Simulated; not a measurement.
The net magnetic moment of the cell in a series of structures.

Cell A: Fe (bcc, Im-3m), 54 atoms in the cell, the relaxed perfect crystal repeated, atoms not moved again, k-point mesh 4×4×4 on the run's own vectors.

Cell B: a supercell of 54 sites of Fe (bcc, Im-3m) with Mo on a Fe site (8 Fe at 2.49 Å), k-point mesh 4×4×4.
```yaml
crystal:
  lattice:
    - [8.49552, 0.00000, 0.00000]
    - [0.00000, 8.49552, 0.00000]
    - [0.00000, 0.00000, 8.49552]
  atoms:
    - { symbol: Mo, position: [0.00000, 0.00000, 0.00000] }
    - { symbol: Fe, position: [0.16922, 0.16922, 0.16922] }
    - { symbol: Fe, position: [0.00000, 0.00000, 0.33495] }
    - { symbol: Fe, position: [0.16678, 0.16678, 0.50000] }
    - { symbol: Fe, position: [0.00000, 0.00000, 0.66505] }
    - { symbol: Fe, position: [0.16922, 0.16922, 0.83078] }
    - { symbol: Fe, position: [0.00000, 0.33495, 0.00000] }
    - { symbol: Fe, position: [0.16678, 0.50000, 0.16678] }
    - { symbol: Fe, position: [0.00000, 0.33380, 0.33380] }
    - { symbol: Fe, position: [0.16662, 0.50000, 0.50000] }
    - { symbol: Fe, position: [0.00000, 0.33380, 0.66620] }
    - { symbol: Fe, position: [0.16678, 0.50000, 0.83322] }
    - { symbol: Fe, position: [0.00000, 0.66505, 0.00000] }
    - { symbol: Fe, position: [0.16922, 0.83078, 0.16922] }
    - { symbol: Fe, position: [0.00000, 0.66620, 0.33380] }
    - { symbol: Fe, position: [0.16678, 0.83322, 0.50000] }
    - { symbol: Fe, position: [0.00000, 0.66620, 0.66620] }
    - { symbol: Fe, position: [0.16922, 0.83078, 0.83078] }
    - { symbol: Fe, position: [0.33495, 0.00000, 0.00000] }
    - { symbol: Fe, position: [0.50000, 0.16678, 0.16678] }
    - { symbol: Fe, position: [0.33380, 0.00000, 0.33380] }
    - { symbol: Fe, position: [0.50000, 0.16662, 0.50000] }
    - { symbol: Fe, position: [0.33380, 0.00000, 0.66620] }
    - { symbol: Fe, position: [0.50000, 0.16678, 0.83322] }
    - { symbol: Fe, position: [0.33380, 0.33380, 0.00000] }
    - { symbol: Fe, position: [0.50000, 0.50000, 0.16662] }
    - { symbol: Fe, position: [0.33416, 0.33416, 0.33416] }
    - { symbol: Fe, position: [0.50000, 0.50000, 0.50000] }
    - { symbol: Fe, position: [0.33416, 0.33416, 0.66584] }
    - { symbol: Fe, position: [0.50000, 0.50000, 0.83338] }
    - { symbol: Fe, position: [0.33380, 0.66620, 0.00000] }
    - { symbol: Fe, position: [0.50000, 0.83322, 0.16678] }
    - { symbol: Fe, position: [0.33416, 0.66584, 0.33416] }
    - { symbol: Fe, position: [0.50000, 0.83338, 0.50000] }
    - { symbol: Fe, position: [0.33416, 0.66584, 0.66584] }
    - { symbol: Fe, position: [0.50000, 0.83322, 0.83322] }
    - { symbol: Fe, position: [0.66505, 0.00000, 0.00000] }
    - { symbol: Fe, position: [0.83078, 0.16922, 0.16922] }
    - { symbol: Fe, position: [0.66620, 0.00000, 0.33380] }
    - { symbol: Fe, position: [0.83322, 0.16678, 0.50000] }
    - { symbol: Fe, position: [0.66620, 0.00000, 0.66620] }
    - { symbol: Fe, position: [0.83078, 0.16922, 0.83078] }
    - { symbol: Fe, position: [0.66620, 0.33380, 0.00000] }
    - { symbol: Fe, position: [0.83322, 0.50000, 0.16678] }
    - { symbol: Fe, position: [0.66584, 0.33416, 0.33416] }
    - { symbol: Fe, position: [0.83338, 0.50000, 0.50000] }
    - { symbol: Fe, position: [0.66584, 0.33416, 0.66584] }
    - { symbol: Fe, position: [0.83322, 0.50000, 0.83322] }
    - { symbol: Fe, position: [0.66620, 0.66620, 0.00000] }
    - { symbol: Fe, position: [0.83078, 0.83078, 0.16922] }
    - { symbol: Fe, position: [0.66584, 0.66584, 0.33416] }
    - { symbol: Fe, position: [0.83322, 0.83322, 0.50000] }
    - { symbol: Fe, position: [0.66584, 0.66584, 0.66584] }
    - { symbol: Fe, position: [0.83078, 0.83078, 0.83078] }
```

Cell C: a supercell of 54 sites of Fe (bcc, Im-3m) with Ta on a Fe site (8 Fe at 2.52 Å), k-point mesh 4×4×4.
```
Fe53Ta
1.0
    8.49552     0.00000     0.00000
    0.00000     8.49552     0.00000
    0.00000     0.00000     8.49552
Ta Fe
1 53
Direct
  0.00000   0.00000   0.00000
  0.17116   0.17116   0.17116
  0.00000   0.00000   0.33508
  0.16703   0.16703   0.50000
  0.00000   0.00000   0.66492
  0.17116   0.17116   0.82884
  0.00000   0.33508   0.00000
  0.16703   0.50000   0.16703
  0.00000   0.33412   0.33412
  0.16650   0.50000   0.50000
  0.00000   0.33412   0.66588
  0.16703   0.50000   0.83297
  0.00000   0.66492   0.00000
  0.17116   0.82884   0.17116
  0.00000   0.66588   0.33412
  0.16703   0.83297   0.50000
  0.00000   0.66588   0.66588
  0.17116   0.82884   0.82884
  0.33508   0.00000   0.00000
  0.50000   0.16703   0.16703
  0.33412   0.00000   0.33412
  0.50000   0.16650   0.50000
  0.33412   0.00000   0.66588
  0.50000   0.16703   0.83297
  0.33412   0.33412   0.00000
  0.50000   0.50000   0.16650
  0.33481   0.33481   0.33481
  0.50000   0.50000   0.50000
  0.33481   0.33481   0.66519
  0.50000   0.50000   0.83350
  0.33412   0.66588   0.00000
  0.50000   0.83297   0.16703
  0.33481   0.66519   0.33481
  0.50000   0.83350   0.50000
  0.33481   0.66519   0.66519
  0.50000   0.83297   0.83297
  0.66492   0.00000   0.00000
  0.82884   0.17116   0.17116
  0.66588   0.00000   0.33412
  0.83297   0.16703   0.50000
  0.66588   0.00000   0.66588
  0.82884   0.17116   0.82884
  0.66588   0.33412   0.00000
  0.83297   0.50000   0.16703
  0.66519   0.33481   0.33481
  0.83350   0.50000   0.50000
  0.66519   0.33481   0.66519
  0.83297   0.50000   0.83297
  0.66588   0.66588   0.00000
  0.82884   0.82884   0.17116
  0.66519   0.66519   0.33481
  0.83297   0.83297   0.50000
  0.66519   0.66519   0.66519
  0.82884   0.82884   0.82884
```

Computed with an electronic-structure code (plane waves, PAW), the program's default PAW set, cutoff 420 eV, 500 eV for r2SCAN. The structures are at rest with PBE, within the held lattices; other levels are single points on them. Neutral cells; Fermi-Dirac smearing of at most 0.10 eV in the solids, energies taken to zero width. The lattices are those relaxed with PBE, so at other levels the solids can be strained, which adds to the spread. Larger cells are relaxed from a start prepared with the learned potential CHGNet, on a coarser mesh till forces fall under 0.03 eV/Å, which some starts already meet. The structures are the rest points that the relaxations reached, not proven lowest. The runs are scalar-relativistic, without spin-orbit coupling. Spin states are those reached from the starting moments, not proven ground states. Values are for these cell sizes. A dispersion term ran beside these levels; it doesn't touch the electrons. Collinear spins.

Problem. Give the net magnetic moment of the cell (μB) at the level PBE, cell by cell.

Solution. 
```
system                   PBE
------  --------------------
A       116.53 (2.16 per Fe)
B                     113.66
C                     113.02
```

With PBE the value is lowest for C and highest for A.

Problem. Does the picture change with the functional?

Solution. 
| system | r2SCAN |
|---|---|
| A | 140.40 (2.60 per Fe) |
| B | 133.85 |
| C | 134.11 |

With r2SCAN the value is lowest for B and highest for A.

The program is a code for electronic structure.
